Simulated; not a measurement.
Subject: the strain energy of Ge, cell A over cell B. The value is E(A) − E(B), in meV per atom.

A: Ge (diamond, Fd-3m), 2 atoms in the cell, k-point mesh 12×12×12 on the run's own vectors.
```
CELL_PARAMETERS angstrom
      2.03697     2.03697    -2.88013
     -2.03697     2.03697     2.88013
      2.03697    -2.03697     2.88013
ATOMIC_POSITIONS crystal
  Ge 0.00000 0.00000 0.00000
  Ge 0.50000 0.75000 0.25000
```

B: Ge (diamond, Fd-3m), 2 atoms in the cell, strained: lattice held at the given values, k-point mesh 9×9×9 on the run's own vectors.
```yaml
crystal:
  lattice:
    - [4.01272, 0.00000, 0.00000]
    - [2.00636, 3.47512, 0.00000]
    - [2.00636, 1.15837, 3.27638]
  atoms:
    - { symbol: Ge, position: [0.50000, 0.50000, 0.50000] }
    - { symbol: Ge, position: [0.75000, 0.75000, 0.75000] }
```

All numbers come from an electronic-structure code, plane waves with PAW, the program's default PAW set, cutoff 420 eV, 500 eV for r2SCAN. The structures are at rest with PBE, within the held lattices; other levels are single points on them. HSE06 runs on coarser k-point meshes, mended by the PBE difference between the two meshes. Neutral cells; Fermi-Dirac smearing of at most 0.05 eV in the solids, energies taken to zero width. The lattices are those relaxed with PBE or held as stated, so at other levels the solids can be strained, which adds to the spread. A dispersion term (D3(BJ), or D4 for r2SCAN) was computed beside these levels and is taken off wherever the name lacks it. Static lattices, no vibrational contributions. The state moves with the level: B is free of partly filled levels with HSE06 but metallic or partly filled with PBE.

Give the value at the level PBE.

-12 meV/atom for A less B, so Ge (diamond, Fd-3m) (A) lies lower.

What do the other levels give, and how wide is the spread?


```
Functional  value (meV/atom)  less PBE
----------  ----------------  --------
r2SCAN                     8        20
HSE06                     11        23
```

The levels span 23 meV/atom, from PBE (-12) to HSE06 (11). They disagree on the sign.
